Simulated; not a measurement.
Ti on the 1x1 (10-10) surface of wurtzite GaN (cut with top plane Ga + N), one in a 2x1 cell, started at the site 'top Ga #2'

Host crystal: wurtzite GaN, with a band gap (PBE, scalar-relativistic without spin-orbit coupling).

All values below come from PBE (plane waves to 420 eV, PAW).

Model: 33-atom slab, 9.3 Å thick at the start under the adsorbate (thin: gaps and levels are the slab's own), 3x4x1 mesh, Fermi-Dirac 0.01 eV, dipole correction, 16 atoms held, the rest relaxed; held to the start's symmetry, so lower structures may exist; spin-polarised, ending with about 2.0 μB a cell; orders that need a larger cell were not tried, no spin-orbit, no U, no dispersion correction. At the end it is bonded to 1 Ga + 2 N; the next host atoms are over 3.0 Å away. In PBE this state lies 0.38 eV over the lowest of the starts that converged ('bridge Ga-Ga-Ga-N-N-N (span 3.3 Å)').

The adsorption energy against an atom of hcp Ti comes out as 1.02 eV, the change of the step from the bottom to the top vacuum level, against the clean slab is -0.90 eV and the energy released by relaxation is 2.52 eV. The height of the binding atom over the mean of the host atoms within 0.3 Å of the top one is 1.129 Å. The magnetic moment of the cell is 2.00 μB. The nearest host atoms of the binding atom is N at 1.99 Å, N at 1.99 Å, Ga at 2.45 Å and the largest move of a host atom is 0.54 Å. The cost comes out as very roughly 27 core-minutes.

A negative adsorption energy means that the adsorbate is more stable on the surface than in its reference.
